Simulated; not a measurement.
This concerns the energy of the reaction as written. Reaction: 2 cell B → cell A. A negative value means that the right-hand side lies lower.

Cell A: a sheet of composition Al4O6 laid out as a (0001) plane of Al2O3 (corundum, R-3c), 10 atoms, hexagonal cell of 4.81 Å (20.0 Å²), symmetry P-31m, 2.8 Å thick under 17 Å of vacuum, in-plane vectors held at the crystal's; planes from bottom to top: AlO3 | Al2 | AlO3; the outer Al on either face is bound to 3 O at 1.71 Å; a model cell; spin state with PBE: run without spin, k-point mesh 7×7×1.
```
Al2O3
1.0
    4.80874     0.00000     0.00000
   -2.40437     4.16449     0.00000
    0.00000     0.00000    19.87830
Al O
4 6
Direct
  0.00000   0.00000   0.50000
  0.66667   0.33333   0.56998
  0.66667   0.33333   0.43002
  0.33333   0.66667   0.50000
  0.31639   0.98306   0.44547
  0.01694   0.33333   0.44547
  0.66667   0.68361   0.44547
  0.01694   0.68360   0.55453
  0.31640   0.33334   0.55453
  0.66666   0.98306   0.55453
```

Cell B: a sheet of composition Al2O3, 5 atoms, hexagonal cell of 5.84 Å (29.5 Å²), symmetry P6/mmm, 0.0 Å thick under 16 Å of vacuum, in-plane vectors relaxed; planes from bottom to top: Al2O3, all atoms in one plane; a model cell; spin state with PBE: run without spin, k-point mesh 12×12×1.
```
CELL_PARAMETERS angstrom
      5.83758     0.00000     0.00000
     -2.91879     5.05549     0.00000
      0.00000     0.00000    16.30000
ATOMIC_POSITIONS crystal
  Al 0.33333 0.66667 0.50185
  Al 0.66667 0.33333 0.50185
  O  0.50000 0.50000 0.50184
  O  0.50000 0.00000 0.50184
  O  0.00000 0.50000 0.50184
```

Computed with an electronic-structure code (plane waves, PAW), the program's default PAW set, cutoff 420 eV, 500 eV for r2SCAN. The structures are at rest with PBE, within the held lattices; other levels are single points on them. HSE06 runs on coarser k-point meshes, mended by the PBE difference between the two meshes. Neutral cells; Fermi-Dirac smearing of at most 0.05 eV in the solids, energies taken to zero width. The lattices are those relaxed with PBE or held as stated, so at other levels the solids can be strained, which adds to the spread. A dispersion term (D3(BJ), or D4 for r2SCAN) was computed beside these levels and is taken off wherever the name lacks it. No zero-point or thermal terms. The structures are the rest points that the relaxations reached, not proven lowest. Values are for these cell sizes. The cells' k-point meshes differ in density, so the last digit is unsettled. Cell A has symmetry P-31m and got no random move, so less symmetric positions, which may lie lower, weren't tried. Cell B has symmetry P6/mmm and got no random move, so less symmetric positions, which may lie lower, weren't tried.

**Question.** What is the computed value (HSE06)?

**Answer.** -1.99 eV, for 2 cell B → cell A.

**Question.** How does the value move with the functional?

**Answer.** 
```
Level   value (eV)  less HSE06
------  ----------  ----------
PBE          -1.69        0.30
r2SCAN       -2.54       -0.55
```

The levels span 0.85 eV, from r2SCAN (-2.54) to PBE (-1.69).

The program is a code for electronic structure.
